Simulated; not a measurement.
```
CELL_PARAMETERS angstrom
      4.69647     0.00000     0.00000
      0.00000     4.69647     0.00000
      0.00000     0.00000    39.90653
ATOMIC_POSITIONS crystal
  Cd 0.00000 0.00000 0.00000
  Te 0.50000 0.00000 0.04117
  Hg 0.50000 0.50000 0.08304
  Te 0.00000 0.50000 0.12469
  Hg 0.00000 0.00000 0.16634
  Te 0.50000 0.00000 0.20807
  Hg 0.50000 0.50000 0.24975
  Te 0.00000 0.50000 0.29148
  Hg 0.00000 0.00000 0.33316
  Te 0.50000 0.00000 0.37489
  Hg 0.50000 0.50000 0.41658
  Te 0.00000 0.50000 0.45830
  Hg 0.00000 0.00000 0.50000
  Te 0.50000 0.00000 0.54170
  Hg 0.50000 0.50000 0.58342
  Te 0.00000 0.50000 0.62511
  Hg 0.00000 0.00000 0.66684
  Te 0.50000 0.00000 0.70852
  Hg 0.50000 0.50000 0.75025
  Te 0.00000 0.50000 0.79193
  Hg 0.00000 0.00000 0.83366
  Te 0.50000 0.00000 0.87531
  Hg 0.50000 0.50000 0.91696
  Te 0.00000 0.50000 0.95883
```

The numbers are results of PBE (plane waves to 420 eV, PAW), not measurements. Scalar-relativistic, without spin–orbit coupling; with elements this heavy it can move edges by tenths of an eV. Its k-point mesh 7×7×1, Fermi–Dirac width 0.01 eV.

Q: This cell holds two materials in layers. Name them, and give its gap.

A: A (001) superlattice of 1 double layers of CdTe and 11 of HgTe (both in the zinc blende type), in-plane lattice that of InSb; the cell holds Cd1Te12Hg11.
The strain of bulk CdTe held on this lattice, in plane and along the normal is +0.37 %, then -0.44 %. The PBE gap of the superlattice over the mesh and listed points off it is under 0.05 eV.
